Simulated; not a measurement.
A structure of (LaScO3)3/(NaTaO3)2 cubic perovskite (001) superlattice on NaTaO3 (LaScO3 and NaTaO3 held in this type, which need not be the stable form; untilted, as the cell's symmetry holds it, where a distortion can lie lower) off equilibrium:

```
CELL_PARAMETERS angstrom
      3.97704     0.00000     0.00000
      0.00000     3.97704     0.00000
      0.00000     0.00000    20.39484
ATOMIC_POSITIONS crystal
  La 0.00000 0.00000 0.00000
  O  0.50000 0.50000 0.00000
  Sc 0.50000 0.50000 0.10167
  O  0.50000 0.00000 0.10167
  O  0.00000 0.50000 0.10167
  La 0.00000 0.00000 0.20333
  O  0.50000 0.50000 0.20333
  Sc 0.50000 0.50000 0.30500
  O  0.50000 0.00000 0.30500
  O  0.00000 0.50000 0.30500
  La 0.00000 0.00000 0.40666
  O  0.50000 0.50000 0.40666
  Sc 0.50000 0.50000 0.50833
  O  0.50000 0.00000 0.50833
  O  0.00000 0.50000 0.50833
  Na 0.00000 0.00000 0.60791
  O  0.50000 0.50000 0.60791
  Ta 0.50000 0.50000 0.70541
  O  0.50000 0.00000 0.70541
  O  0.00000 0.50000 0.70541
  Na 0.00000 0.00000 0.80292
  O  0.50000 0.50000 0.80292
  Ta 0.50000 0.50000 0.90042
  O  0.50000 0.00000 0.90042
  O  0.00000 0.50000 0.90042
```

Method: PBE (plane waves to 420 eV, PAW). No spin–orbit coupling; the runs are not spin-polarised. Its k-point mesh 9×9×2, Fermi–Dirac width 0.05 eV.

### Question
What forces act on the atoms (eV/Å, in the order given), and what is the pressure?

### Answer
```tsv
atom	Fx	Fy	Fz
La1	0.000	0.000	1.162
O2	0.000	0.000	-1.158
Sc3	0.000	0.000	1.667
O4	0.000	0.000	-0.877
O5	0.000	0.000	-0.877
La6	0.000	0.000	1.573
O7	0.000	0.000	-1.228
Sc8	0.000	0.000	1.288
O9	0.000	0.000	-0.864
O10	0.000	0.000	-0.864
La11	0.000	0.000	1.591
O12	0.000	0.000	-1.094
Sc13	0.000	0.000	1.427
O14	0.000	0.000	-1.530
O15	0.000	0.000	-1.530
Na16	0.000	0.000	-0.384
O17	0.000	0.000	3.314
Ta18	0.000	0.000	-5.550
O19	0.000	0.000	1.031
O20	0.000	0.000	1.031
Na21	0.000	0.000	-0.927
O22	0.000	0.000	3.892
Ta23	0.000	0.000	-4.084
O24	0.000	0.000	1.496
O25	0.000	0.000	1.496
```

Pressure: 4.48 GPa.
